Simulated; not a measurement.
**Hypothetical fluorite HfSi2: pressure series**

Base system: HfSi2 in the fluorite structure (space group Fm-3m, No. 225; a = 6.183 Å; a hypothetical phase, not in the database extracts checked).

Cell and atoms are relaxed at each pressure.

Calculations: PBEsol (PAW, no SOC).

```
P (GPa)  V (Å³/atom)
-------  -----------
-2.00         20.166
-1.00         19.926
2.99          19.079
6.99          18.364
14.99         17.236
29.98         15.734
50.00         14.351
75.00         13.145
100.00        12.269
```

Q: Fit a third-order Birch–Murnaghan equation of state.

A: Least squares on P(V) = (3B₀/2)[(V₀/V)^(7/3) − (V₀/V)^(5/3)]·[1 + (3/4)(B₀′ − 4)((V₀/V)^(2/3) − 1)] gives V₀ = 19.70 Å³/atom, B₀ = 87 GPa and B₀′ = 3.8.

Load acts through the strain it causes; cell and atoms are relaxed under it. Whether these cells are dynamically stable was not tested. Competing high-pressure phases were not computed. The final runs are not spin-polarised.
